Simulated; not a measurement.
Consider a (001) superlattice of 5 double layers of MgTe and 9 of CdTe (both in the zinc blende type), in-plane lattice that of MgTe; the cell holds Mg5Te14Cd9 (MgTe held in this type, which need not be the stable form). Offsets are the edge of CdTe less that of MgTe.

Levels used, each named beside its values: PBE (plane waves to 420 eV, PAW); HSE06 (plane waves to 420 eV, PAW). Geometries and values that name no level are of the first. Scalar-relativistic, without spin–orbit coupling; with elements this heavy it can move edges by tenths of an eV. Its k-point mesh 5×5×1, Fermi–Dirac width 0.01 eV. HSE06 ran on meshes of its own (4×4×3); its edges and gaps are taken over the mesh and over extra points off it, mostly where PBE has its edges.

Problem. Predict its period, gap and band alignment.

Solution. 
| Quantity | Value |
|---|---|
| period | 46.64 Å |
| in-plane lattice vector | 4.603 Å |
| strain of bulk CdTe held on this lattice, in plane and along the normal | -1.63 %, then +2.11 % |
| PBE gap of the superlattice over the mesh and listed points off it | 0.83 eV |
| valence offset, CdTe less MgTe (PBE) | +0.61 eV |
| conduction offset, CdTe less MgTe (PBE) | -1.14 eV |
| alignment (PBE) | type I (straddling) |
| valence offset, CdTe less MgTe (HSE06 edges on the PBE line-up) | +0.67 eV |
| conduction offset, CdTe less MgTe (HSE06 edges on the PBE line-up) | -1.08 eV |
| alignment (HSE06 edges on the PBE line-up) | type I (straddling) |
